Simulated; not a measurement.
# SiS2: Si vacancy

Take a 12-atom supercell of SiS2 (space group Ibam, No. 72; a = 6.019 Å, b = 9.396 Å, c = 5.545 Å; made of chains) at its relaxed geometry as the base.

Now apply this change: one Si atom is removed, atoms relaxed at fixed cell, starting from a slightly rattled geometry.

All numbers come from PBEsol (plane waves to 420 eV, PAW, without spin-orbit coupling). Settings: 3×4×4 k-points, 0.01 eV Fermi–Dirac smearing.

```csv
quantity,base,changed,shift
mean distance from the defect site to its nearest host atoms,2.14 Å,1.91 Å,-0.23 Å
```

Final structure:

```yaml
crystal:
  lattice:
    - [-6.01854, 0.00000, 5.54483]
    - [3.00927, -4.69776, 2.77242]
    - [3.00927, 4.69776, 2.77242]
  atoms:
    - { symbol: S, position: [0.09735, 0.02325, 0.79325] }
    - { symbol: S, position: [0.57254, 0.52821, 0.26951] }
    - { symbol: S, position: [0.17347, 0.47467, 0.24087] }
    - { symbol: S, position: [0.64541, 0.95730, 0.73978] }
    - { symbol: S, position: [0.83506, 0.52446, 0.76699] }
    - { symbol: S, position: [0.36989, 0.07861, 0.28710] }
    - { symbol: S, position: [0.91802, 0.96703, 0.22780] }
    - { symbol: S, position: [0.38496, 0.44840, 0.66323] }
    - { symbol: Si, position: [0.87375, 0.86749, 0.88241] }
    - { symbol: Si, position: [0.13847, 0.13486, 0.13812] }
    - { symbol: Si, position: [0.61082, 0.61575, 0.61042] }
```

The vacancy is in a high-spin state with four unpaired electrons, and the S atoms around it have formed no S–S bonds. This is a local minimum reached from the starting moments and geometry: low-spin states with S–S bonds weren't tried, may lie lower in energy and would have a different relaxation. The cell is small, so the values are those of an ordered compound at a high defect concentration; dilute-limit values will differ. No dispersion term is included in the PBEsol runs. The defect cell is spin-polarised and ends with 4.0 μB.

The program is a first-principles code.
